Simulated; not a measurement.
Levels about the gap of amorphous Si$_{40}$O$_{20}$ (60 atoms in a cell of 1057 Å³, 2.27 g/cm³; zone centre alone, so wide bands show as single levels with stretches between that a denser mesh fills), at the geometry that PBE relaxed, where it gives 0.0 GPa on a denser mesh. The participation number counts the atoms over which a state spreads; weights are charges in smoothed Voronoi cells. The levels come from a single point, so bond lengths are those of that geometry. Method of the levels: PBE, scalar-relativistic without spin-orbit coupling. Sampling: the zone centre alone; Fermi-Dirac width 0.02 eV; no spin polarisation. The usual formal charges leave 120 electrons over, which are held mainly in Si–Si bonds. The level spacing at the Fermi energy is far above the smearing width, but it is a value of this cell at the zone centre alone and needn't be the band gap.

The cell was made by melting and quenching with the CHGNet potential and then relaxed with DFT. O atoms were pushed apart under 1.9 Å during the dynamics, to hinder bonds among them. The hot cell started wider than the set density and was brought back towards it in steps. It is the lowest in DFT energy of 2 quenches. It is a model cell: composition and starting density were chosen by hand, and all elements were melted together. No dispersion term was used. Its density started from a set value of 2.20 and ended at 2.27 g/cm³. The simulated quench (nominally 150 K/ps over its main leg) is rapid and tends to freeze in more defects than a deposited or slowly cooled glass has. One small periodic cell is one sample of the glass; other quenches scatter about these values. The volume was free in the relaxation, at fixed shape. Stress components on the final sampling reach 1.9 GPa. On a 2×2×2 Γ-centred mesh force components of up to 0.46 eV/Å stay, since the relaxation ran on the zone centre alone.

```
E - E(highest filled), eV  filling  participation number        largest on  weight Si  weight O
-------------------------  -------  --------------------  ----------------  ---------  --------
-0.86                       filled                  25.7  Si, 3 neighbours       0.91      0.09
-0.68                       filled                  19.6  Si, 3 neighbours       0.89      0.11
-0.58                       filled                  26.9  Si, 3 neighbours       0.89      0.11
-0.35                       filled                  18.6  Si, 2 neighbours       0.84      0.16
-0.33                       filled                  28.2  Si, 2 neighbours       0.91      0.09
-0.12                       filled                  21.5  Si, 3 neighbours       0.87      0.13
0.00                        filled                  19.5  Si, 3 neighbours       0.88      0.12
0.54                         empty                  24.5  Si, 3 neighbours       0.88      0.12
0.77                         empty                  19.2  Si, 3 neighbours       0.85      0.15
0.95                         empty                  15.2  Si, 3 neighbours       0.88      0.12
1.15                         empty                  17.6  Si, 3 neighbours       0.84      0.16
1.34                         empty                  31.2  Si, 4 neighbours       0.86      0.14
1.63                         empty                  36.7  Si, 3 neighbours       0.87      0.13
1.66                         empty                  31.3  Si, 4 neighbours       0.86      0.14
```

Most localised among these is the empty level at +0.95 eV, which still spreads over some 15 atoms. Its largest weight is on a Si atom with 3 neighbours (Si 2.22 Å, Si 2.29 Å, Si 2.30 Å).
